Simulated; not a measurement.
TiAl under a change: B on a Al site, symmetric start

The parent structure is a 30-atom supercell of TiAl (space group P4/mmm, No. 123; a = 2.797 Å, c = 4.032 Å) at its relaxed geometry.

The change: one Al atom is replaced by B, atoms relaxed at fixed cell.

All numbers come from PBEsol, PAW, 420 eV (no spin-orbit coupling), earlier PAW set. k-mesh 5×4×4 (Γ-centred); smearing 0.05 eV (Fermi–Dirac).

```json
[
 {"quantity": "pressure", "base": "0.0 GPa", "changed": "-2.8 GPa", "shift": "-2.8 GPa"},
 {"quantity": "largest displacement of a host atom from its site in the perfect cell", "base": "–", "changed": "0.16 Å", "shift": "–"},
 {"quantity": "mean distance from the defect site to the four Al atoms nearest to it in the perfect cell", "base": "280 pm", "changed": "283 pm", "shift": "+3 pm"}
]
```

After relaxation the atoms nearest to B are Ti, at 2.68 Å, so the longer mean distance to the four Al atoms doesn't mean that the whole neighbour shell moves outward.

The cell is small, so the values are those of an ordered compound at a high defect concentration; dilute-limit values will differ. The defect started on the symmetric site and kept its symmetry, so it may sit on a saddle. All final runs are without spin polarisation. The defect cell is not spin-polarised.
